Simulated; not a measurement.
Band offsets of GaAs less AlAs at a (111) junction, both in the zinc blende type on the lattice of Ge, plain interfaces, from a 4/5 superlattice relaxed at PBE. Every level ran on that geometry; hybrids on coarser meshes.

Values marked by level come from PBE (plane waves to 420 eV, PAW); HSE06 (plane waves to 420 eV, PAW); HSE06 with spin-orbit coupling (plane waves to 420 eV, PAW). Geometries and values that name no level are of the first. Values not marked SOC have no spin–orbit coupling; PBE gaps are too small against experiment. Its k-point mesh 9×9×1, Fermi–Dirac width 0.01 eV. HSE06 ran on meshes of its own (6×6×2, 6×6×1); its edges and gaps are taken over the mesh and over extra points off it, mostly where PBE has its edges.

| level | valence offset (eV) | conduction offset (eV) | alignment |
|---|---|---|---|
| PBE | +0.43 | -0.94 | type I |
| HSE06 edges, PBE line-up | ___ | ___ | ___ |
| HSE06 | ___ | ___ | – |
| HSE06+SOC | ___ | ___ | ___ |

Task: Complete the blanks.

Result: 
- HSE06 edges, PBE line-up, valence offset (eV): +0.47
- HSE06 edges, PBE line-up, conduction offset (eV): -0.68
- HSE06 edges, PBE line-up, alignment: type I
- HSE06, valence offset (eV): +0.47
- HSE06, conduction offset (eV): -0.69
- HSE06+SOC, valence offset (eV): +0.49
- HSE06+SOC, conduction offset (eV): -0.69
- HSE06+SOC, alignment: type I

Against the last row, PBE's valence offset differs by -0.06 eV and its conduction offset by -0.25 eV (PBE less that row).
